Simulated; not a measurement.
Structures of equal composition on the (112) surface of diamond: 1 pair of surface atoms bonded, H on 5 of 6 dangling bonds, none on a one-bond C at depth 0.0 Å; 1 pair of surface atoms bonded, H on 5 of 6 dangling bonds, none on a paired C at depth 0.0 Å; 1 pair of surface atoms bonded, H on 5 of 6 dangling bonds, none on a one-bond C at depth 0.7 Å. The slabs share one bottom face, and each structure is named by its start. These are constructed structures in small cells; real faces may alloy, dewet or reconstruct in larger ones, and not all known structures of the face are among them. Slabs of about 12 Å with all that they carry, Fermi-Dirac smearing of 0.025 eV. Bottom of the slabs: built like the top, H on every dangling bond, free. Relaxed from the named starts with such symmetry as they have, on meshes of like density; energies extrapolated to zero smearing; no spin-orbit coupling, no U. All were run in a 2x1 cell with one H missing. Spin-polarised runs are marked in brackets with the moment of that whole 2x1 cell, and their order is one that fits the cell; the others ran without spin. Where a second, spin-polarised start was run, the lower counts.

Calculation: PBE (plane waves to 420 eV, PAW).

**Question.** Rank these by energy per 1x1 cell (lowest first), as PBE gives it.

**Answer.** 1 pair of surface atoms bonded, H on 5 of 6 dangling bonds, none on a one-bond C at depth 0.7 Å (0.000 eV [spin, 1.0 μB a cell]), 1 pair of surface atoms bonded, H on 5 of 6 dangling bonds, none on a one-bond C at depth 0.0 Å (0.021 eV [spin, 1.0 μB a cell]), 1 pair of surface atoms bonded, H on 5 of 6 dangling bonds, none on a paired C at depth 0.0 Å (0.101 eV [spin, 1.0 μB a cell])
